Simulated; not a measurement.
Checking a run of the unnamed code on SiSe2 (Ibam, 6 atoms in the cell). The aim is a self-consistent single point with DFT, PBE, plane waves, default PAW files.

Cell that was meant: a = 6.5249 Å, b = 6.5249 Å, c = 6.5249 Å, α = 123.62°, β = 80.99°, γ = 127.08°.

Part of the input:

Unnamed-code input:
```yaml
    kind: paw
scf:
  occupations:
    method: fermi_dirac
    width: 0.68
output:
  forces: true
  eigenvalues: true
```

Output, abridged:

```
WARN dft: RAYON_NUM_THREADS=1 ignored (pool sized by the plan → 1); use --threads N
   [... lines left out ...]
Symmetry: 8 space group operations
Space group: Ibam (ITA 72), of the structure as read, at distance tolerance 5.6e-5 Å
k-points: 46 of 216
Initial density: superposition of atomic densities (neutral atoms: chi_scale 0, normalization atom), corrected by the library's trained network
Initial wavefunctions: pseudopotential atomic-orbital guess
Eigensolver: davidson
Functional: x = pbe(κ = 0.804, μ = 0.2195149727645171), c = pbe(β = 0.06672455060314922)
SCF iter   1: F=—  HF=-23151.124017 eV  |F-HF|=—  |Δ(HF+E_count)|=         —  Δρ=4.18e-3  dr2=4.40e-2  ethr=1.77e-3  ⟨swp⟩=8.3  Hψ=12855  notcnv=0
all-band conjugate gradients solve this SCF's bands
preconditioner: auto → Resta (q_TF=auto, 2.347 Å⁻¹)
SCF iter   2: F=—  HF=-23151.113795 eV  |F-HF|=—  |Δ(HF+E_count)|=   1.02e-2  Δρ=1.70e-3  dr2=6.22e-3  ethr=6.11e-5  ⟨swp⟩=1.2  Hψ=3184  notcnv=0
   [... lines left out ...]
SCF iter   5: F=—  HF=-23151.113578 eV  |F-HF|=—  |Δ(HF+E_count)|=   3.47e-5  Δρ=5.26e-5  dr2=5.48e-6  ethr=1.14e-7  ⟨swp⟩=3.0  Hψ=5174  notcnv=0
SCF iter   6: F=—  HF=-23151.113586 eV  |F-HF|=—  |Δ(HF+E_count)|=   7.74e-6  Δρ=1.04e-5  dr2=2.72e-7  ethr=7.60e-9  ⟨swp⟩=3.0  Hψ=4937  notcnv=0
SCF iter   7: F=-23151.113586 eV  HF=-23151.113586 eV  |F-HF|=3.61e-8  |Δ(HF+E_count)|=   4.11e-7  Δρ=3.49e-6  dr2=2.07e-8  ethr=1.39e-10  ⟨swp⟩=7.8  Hψ=11866  notcnv=0
SCF 1 converged in 7 iterations: F = -23151.113586 eV  dr2 = 2.07e-8
Free energy (F): -23151.113586 eV
Internal energy: -23149.005208 eV  (E = F + TS)
E sigma→0 (E₀):  -23150.059397 eV
Entropy (-TS):   -2.108378 eV (-351.396 meV/atom)
Fermi energy:    5.310008 eV
--- Forces (eV/Å), atoms counted from 1 ---
  atom   1  Si    -0.00000000    -0.00000000    -0.00000000
  atom   2  Si     0.00000000     0.00000000     0.00000000
  atom   3  Se     0.79820473     0.76769299     0.00000000
  atom   4  Se    -0.79820473    -0.76769299    -0.00000000
  atom   5  Se     0.79820473    -0.76769299    -0.00000000
  atom   6  Se    -0.79820473     0.76769299     0.00000000
--- Stress (GPa, compression-positive) ---
        4.094043      -0.000000       0.000000
       -0.000000       4.003759       0.000000
        0.000000       0.000000       5.708821
  P = ⅓ Tr σ = 4.6022 GPa (46.022 kbar)
  The stress holds the Pulay correction. Without it, at fixed plane waves, as pw.x and ABINIT print it: P = 4.5914 GPa
```

Problem. Is anything amiss in this input, and did it matter?

Solution. The run is not sound. The fault is a smearing width that is far too large. A width of many tenths of an electronvolt moves electrons far across the Fermi level or the gap, and the free energy and its derivatives carry a large smearing term. To fix it, use a width small against the gap or band features. The run converged in 7 iterations without an error; against the sound input the free energy goes down by 94.2 meV/atom, the pressure goes from 3.30 to 4.60 GPa and the largest force goes from 0.725 to 1.107 eV/Å.

An input that runs soundly differs in these lines (not the only fix; some lines may just follow from the change or write a value another way):
```diff
-    method: fermi_dirac
-    width: 0.68
+    method: fixed
```

With that input, the run converged in 6 iterations: free energy E − TS (on the zero of these files) -23150.5485 eV; top of the valence band (on the code's own zero) 4.12 eV; gap on the k-point mesh 2.02 eV; pressure 3.30 GPa; largest force (vector length) 0.725 eV/Å (DFT, PBE, plane waves, default PAW files).

On the sound input: the starting cell comes from a database of computed structures (which also holds hypothetical and non-ambient phases and stackings), without a prior relaxation at this level. Its lattice was rescaled by a random factor within 2.5 % of one. With a pressure of about 3 GPa the cell is away from its equilibrium volume at this level. The unnamed code's pressure includes its estimate of the finite-basis (Pulay) stress.
